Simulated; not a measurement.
Consider a 28-atom supercell of C in the graphite type structure (space group P6_3/mmc, No. 194; a = 2.458 Å, c = 6.563 Å; layered, stacked along the Cartesian z axis) at its relaxed geometry.

Calculations: PBEsol-D3(BJ) (PAW, spin-orbit coupling left out).

For the base:

```
Property    Value
--------  -------
Pressure  0.0 GPa
```

Now apply this change: one C atom is replaced by S, atoms relaxed at fixed cell, starting from a slightly rattled geometry. During the relaxation the whole layer that holds the S atom slides over the other layer by about one C–C bond length. Displacements are measured with the other layer held in place, so they include this slide.

Task: Predict the new pressure.

Result: The pressure goes from zero to 7.1 GPa.

Task: What does the calculation give for the shift of the substituted atom off its lattice site after the change?

Result: The shift of the substituted atom off its lattice site amounts to 1.59 Å.

Task: Predict the new largest displacement of a host atom from its site in the perfect cell.

Result: The largest displacement of a host atom from its site in the perfect cell amounts to 1.53 Å.

The cell is small, so the values are those of an ordered compound at a high defect concentration; dilute-limit values will differ. The defect cell is not spin-polarised.
